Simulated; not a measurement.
ZnSe under load (space group I-4m2), PBEsol with spin-orbit coupling, rigid bands. Condition of this run: biaxial stress xx = yy = 2 GPa (compression positive) (the target of the relaxation). Band gap 1.11 eV, N_c = 7.65e17 cm⁻³ and N_v = 6.80e18 cm⁻³ at 300 K, conductivity masses along z (a = (0.00, 2.75, 2.89) Å; b = (2.75, 0.00, 2.89) Å; c = (2.75, 2.75, 0.00) Å) of 0.107 mₑ (electrons) and 0.753 mₑ (holes). Take k_BT = 0.02585 eV.

Task: Find the intrinsic carrier density and the intrinsic Fermi level.

Result: n_i = √(N_c N_v) exp(−E_g/2k_BT) = 2.28e18 × exp(−21.47) = 1.1e9 cm⁻³. The level lies (k_BT/2) ln(N_v/N_c) = 28 meV from mid-gap (positive towards the conduction band). Each 0.1 eV added to the gap lowers n_i by a factor of 6.9.

Task: What thermal injection velocity √(2k_BT/πm) limits a ballistic channel along the direction named?

Result: 1.64e7 cm/s for electrons and 6.20e6 cm/s for holes, a ratio of √(m_h/m_e) = 2.65, for dilute carriers.

Task: A film of it is 8 nm thick, with its normal along the direction named. Estimate the confinement energies in an infinite well.

Result: ħ²π²/(2m t²) = 0.376 eV·nm²/(m/mₑ × t²) gives 54.9 meV for electrons and 7.80 meV for holes, so the gap would widen to about 1.17 eV. Finite barriers and nonparabolic bands lower this, and with several valleys or bands the heaviest mass along the normal sets the lowest level, not this average.

Rigid bands with the computed gap, which PBEsol makes far too small for ZnSe, so the real intrinsic density is lower by many orders of magnitude; masses take one relaxation time for all states.
